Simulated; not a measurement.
## Mg2Sn: pressure series

Start from Mg₂Sn (space group Fm-3m, No. 225; a = 6.7617 Å).

Cell and atoms are relaxed at each pressure.

Method: r2SCAN (PAW, spin-orbit coupling left out).

```tsv
variant	lattice parameter a	band gap
base	6.762 Å	0.20 eV
pressure −2 GPa	6.871 Å	0.11 eV
pressure −1 GPa	6.814 Å	0.16 eV
pressure 1.8 GPa	6.680 Å	0.26 eV
pressure 4.2 GPa	…	…
pressure 9 GPa	6.442 Å	0.26 eV
pressure 18 GPa	6.241 Å	0.14 eV
pressure 30 GPa	6.052 Å	zero
pressure 45 GPa	5.879 Å	zero
pressure 60 GPa	5.746 Å	zero
```

Q: What belongs in the blanks?

A: 
- pressure 4.2 GPa, lattice parameter a: 6.588 Å
- pressure 4.2 GPa, band gap: 0.34 eV

Load acts through the strain it causes; cell and atoms are relaxed under it. Whether these cells are dynamically stable was not tested. Competing high-pressure phases were not computed.
